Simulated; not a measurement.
## Ga2O3, response to strain

Base system: Ga2O3 in the corundum structure (space group R-3c, No. 167; a = 4.9499 Å, c = 13.3058 Å (hexagonal axes)). Axes: x lies along a and z along c of the hexagonal cell.

Strains are applied to the cell and any free atomic positions relax.

Calculations: plane-wave PAW DFT at the LDA level (unnamed code 420 eV), no spin-orbit coupling.

Notes on the quantities. pressure: mean of the normal stresses, compression positive. band gap: the base cell's valence band maximum was found on a band path, between the points of the 8×8×8 k-mesh, while those of the strained cells are mesh points. The strained cells' gaps can therefore be slightly too wide, by as much as the changes shown, so the small rise from the base to the first strain is no sign that shear opens the gap.

| case | gap character | band gap | shortest interatomic distance | pressure |
|---|---|---|---|---|
| base | indirect, between Γ and S_0 → Γ | 3.04 eV | 3.611 bohr | 0.00 GPa |
| tensor shear ε_xz = +0.40 % | indirect, k = (1/4, 0, -0.125) in the run's primitive reciprocal basis → Γ | 3.06 eV | 3.605 bohr | 0.01 GPa |
| tensor shear ε_xz = +0.80 % | indirect, k = (1/4, 0, -0.125) in the run's primitive reciprocal basis → Γ | 3.05 eV | 3.599 bohr | 0.05 GPa |
| tensor shear ε_xz = +1.20 % | indirect, k = (0.125, 0, -1/4) in the run's primitive reciprocal basis → Γ | 3.05 eV | 3.593 bohr | 0.12 GPa |
| tensor shear ε_xz = +1.60 % | indirect, k = (0.125, 0, -1/4) in the run's primitive reciprocal basis → Γ | 3.04 eV | 3.586 bohr | 0.21 GPa |
| tensor shear ε_xz = +2.00 % | indirect, k = (0.125, 0, -1/4) in the run's primitive reciprocal basis → Γ | 3.04 eV | 3.579 bohr | 0.33 GPa |

Stability against distortions was not tested. k-point labels follow each cell's own Brillouin zone.
